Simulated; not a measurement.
Consider this model of molten Hf$_{17}$O$_{36}$Al. The frame is taken from the liquid, at a set temperature of 3300 K (mean kinetic temperature of the stretch 2999 K), run with the CHGNet potential and a short-range wall. O atoms were pushed apart under 1.9 Å during the dynamics, to hinder bonds among them. The volume is set by the preparation, not predicted. It is a model cell: composition and starting density were chosen by hand, and all elements were melted together. Formal charges leave 1 hole over. Levels lie close to the Fermi energy in this frame, and no moments were tried. The stretch lasted under a few ps.

```
CELL_PARAMETERS angstrom
      8.86003     0.00000     0.00000
      0.00000     8.86003     0.00000
      0.00000     0.00000     8.86003
ATOMIC_POSITIONS crystal
  Hf 0.53226 0.14486 0.19629
  Hf 0.15761 0.17994 0.39669
  Hf 0.59113 0.30609 0.89661
  Hf 0.80030 0.92110 0.29713
  Hf 0.21219 0.15077 0.83422
  Hf 0.76045 0.59624 0.58620
  Hf 0.80063 0.23751 0.53119
  Hf 0.42827 0.50891 0.42814
  Hf 0.05919 0.82817 0.57841
  Hf 0.42026 0.80509 0.80390
  Hf 0.76556 0.95066 0.80667
  Hf 0.28801 0.47447 0.72983
  Hf 0.84225 0.66361 0.97330
  Hf 0.34870 0.50616 0.12295
  Hf 0.44659 0.85775 0.39946
  Hf 0.10286 0.88424 0.09034
  Hf 0.00163 0.51758 0.29434
  O  0.68992 0.17889 0.69651
  O  0.76627 0.43345 0.74034
  O  0.54174 0.92667 0.18715
  O  0.69110 0.16202 0.02554
  O  0.30331 0.73767 0.59391
  O  0.47373 0.56011 0.63827
  O  0.16597 0.87198 0.34884
  O  0.17462 0.58585 0.38710
  O  0.16600 0.38082 0.15352
  O  0.82203 0.68854 0.30239
  O  0.16781 0.12493 0.60916
  O  0.69673 0.42875 0.47539
  O  0.83453 0.81756 0.64048
  O  0.24277 0.94161 0.91860
  O  0.08737 0.66770 0.11028
  O  0.88932 0.88958 0.10648
  O  0.61763 0.75849 0.43819
  O  0.36456 0.09072 0.38372
  O  0.28554 0.34865 0.47666
  O  0.87007 0.41628 0.05368
  O  0.41555 0.68665 0.25064
  O  0.71224 0.10796 0.35651
  O  0.48829 0.36066 0.25491
  O  0.40231 0.27604 0.75881
  O  0.07953 0.12146 0.09111
  O  0.07159 0.35385 0.81577
  O  0.99086 0.64374 0.57242
  O  0.54488 0.53365 0.97995
  O  0.94950 0.00394 0.47865
  O  0.40187 0.23434 0.01422
  O  0.25622 0.60658 0.91024
  O  0.98359 0.04658 0.76745
  O  0.65419 0.75520 0.91204
  O  0.96169 0.30344 0.39181
  O  0.96171 0.79403 0.85737
  O  0.53439 0.96139 0.72041
  Al 0.02381 0.30339 0.00989
```

Calculation: PBE, scalar-relativistic without spin-orbit coupling (plane waves to 420 eV, PAW). Sampling: the zone centre alone; Fermi-Dirac width 0.1 eV; no spin polarisation, though the count of electrons is odd. One k-point is coarse where levels lie close to the Fermi energy, as here: forces can move by some tenths of an eV/Å on a denser mesh.

What static pressure (without the ions' kinetic part) does the frame have on this sampling and cutoff?

4.40 GPa

Which atoms bear the largest forces, and how large is the r.m.s. force component?

O44 (9.18 eV/Å along [-0.22, -0.97, -0.08]), Hf9 (7.58 eV/Å along [0.43, 0.90, 0.03]), Hf15 (7.35 eV/Å along [-0.85, 0.41, -0.32]), Hf13 (5.37 eV/Å along [0.12, -0.76, 0.64]), Hf4 (4.87 eV/Å along [-0.11, -0.80, 0.58]), O30 (4.71 eV/Å along [-0.88, 0.48, 0.01]), O34 (4.56 eV/Å along [0.63, -0.32, 0.71]), O18 (4.27 eV/Å along [-0.21, -0.50, 0.84]). The r.m.s. component is 2.00 eV/Å.
